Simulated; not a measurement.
A structure of silicene on silicene (stacked in parallel without a shift, each facing atom in line with the outer atom of the other sheet; silicene a predicted or substrate-bound sheet, here free) off equilibrium:

```
CELL_PARAMETERS angstrom
      3.84708     0.00000     0.00000
     -1.92354     3.33167     0.00000
      0.00000     0.00000    22.23000
ATOMIC_POSITIONS crystal
  Si 0.33333 0.66667 0.40486
  Si 0.66667 0.33333 0.42465
  Si 0.33333 0.66667 0.57535
  Si 0.66667 0.33333 0.59514
```

Level of theory: PBE+D3(BJ) (plane waves to 420 eV, PAW). Scalar-relativistic, without spin–orbit coupling. Its k-point mesh 12×12×1, Fermi–Dirac width 0.05 eV. A dipole correction is on.

Problem. What forces act on the atoms (eV/Å, in the order given)?

Solution. 
```
atom     Fx     Fy      Fz
----  -----  -----  ------
Si1   0.000  0.000  -0.119
Si2   0.000  0.000   0.262
Si3   0.000  0.000  -0.262
Si4   0.000  0.000   0.119
```
